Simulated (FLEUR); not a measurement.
## Converging the basis cutoff: SnTe (I4mm, 2 atoms in the cell)

```yaml
crystal:
  lattice:
    - [0.00000, 3.14420, 3.14420]
    - [3.14420, 0.00000, 3.14420]
    - [3.14420, 3.14420, 0.00000]
  atoms:
    - { symbol: Sn, position: [0.00795, 0.00795, 0.99205] }
    - { symbol: Te, position: [0.50000, 0.50000, 0.50000] }
```

Method: PBEsol, all-electron FLAPW (FLEUR), scalar-relativistic valence.

Base settings: Kmax = 3.8 1/bohr; GmaxXC = 13.3 1/bohr; xcFunctional = PBEs; jspins = 1; l_soc = F; mode = hist; fermiSmearingEnergy = 0.00036749 Htr; mesh (inpgen div1-3) = 3 3 3; inpgen gamma flag = false; Gmax = 13.3 1/bohr.

Moved along: Gmax, GmaxXC.

The second cell is the first with its lattice scaled by 0.98.

The mesh stays at the base's, so the ladder's end is converged at best in this setting alone. This mesh misses the L point, near which SnTe has its narrow gap, so the gap on the mesh is far larger than the crystal's and serves only to show convergence with the basis.

Only quantities that move along the ladder and can be compared are tabulated.

Core times come from one kind of shared machine, to one figure; runs under 30 s give none.

The starting cell has typed, rounded lattice constants, without a prior relaxation at this level. Its lattice was rescaled by up to half a per cent. One atom was moved a little off its rock-salt site on purpose, which lowers the symmetry to I4mm. Spin-orbit coupling is off. Values depend on the basis (sphere radii, cutoffs, local orbitals), which need not be converged.

Steps (Kmax): 2.25 1/bohr; 2.4 1/bohr; 2.55 1/bohr; 2.69 1/bohr; 2.82 1/bohr; 2.94 1/bohr; 3.18 1/bohr; 3.4 1/bohr; 3.6 1/bohr; 3.8 1/bohr; 3.99 1/bohr; 4.16 1/bohr; 4.42 1/bohr; 4.65 1/bohr; 5.03 1/bohr.

Q: What is the coarsest Kmax that holds the gap on the mesh within 0.01 eV of the last step, with all finer ones?

A: 2.82 1/bohr; the step before is off by 0.012 eV.

Q: What is the coarsest Kmax that holds the forces within 0.01 eV/Å of the last step, with all finer ones?

A: 2.55 1/bohr; the step before is off by 0.013 eV/Å.

Q: What is the coarsest Kmax that holds the energy of the compressed cell less the first within 1 meV/atom of the last step, with all finer ones?

A: 3.4 1/bohr, at about 0.4 of the last step's time; the step before is off by 1.1 meV/atom.

```csv
Kmax,free energy less the last step's (meV/atom),energy of the compressed cell less the first (meV/atom),largest difference of a force vector from the last step's (eV/Å),gap on the mesh (eV),core time / last (rough)
2.25 1/bohr,1649.82,-183.24,0.040,1.529,–
2.4 1/bohr,901.65,83.53,0.013,1.531,–
2.55 1/bohr,575.10,9.93,0.000,1.536,–
2.69 1/bohr,337.16,23.32,0.005,1.542,–
2.82 1/bohr,207.98,23.44,0.007,1.545,–
2.94 1/bohr,129.27,17.48,0.002,1.547,–
3.18 1/bohr,52.37,17.93,0.001,1.550,0.4
3.4 1/bohr,21.80,19.28,0.000,1.551,0.4
3.6 1/bohr,11.41,18.42,0.000,1.552,0.3
3.8 1/bohr,5.14,19.16,0.000,1.553,0.4
3.99 1/bohr,2.70,18.77,0.000,1.553,0.5
4.16 1/bohr,1.46,19.07,0.000,1.553,0.7
4.42 1/bohr,0.60,19.07,0.000,1.553,0.8
4.65 1/bohr,0.26,19.06,0.000,1.554,0.8
5.03 1/bohr,0.00,19.03,0.000,1.554,1
```

The energy difference between the two cells stays within 1 meV/atom of the last step's from 3.4 1/bohr on, the total only from 4.42 1/bohr on: much of the error is common to both cells and cancels.

Two neighbours can agree and both be off: 2.69 1/bohr and 2.82 1/bohr differ by 0.12 meV/atom in the energy of the compressed cell less the first, yet lie about 4.4 meV/atom from the last step.
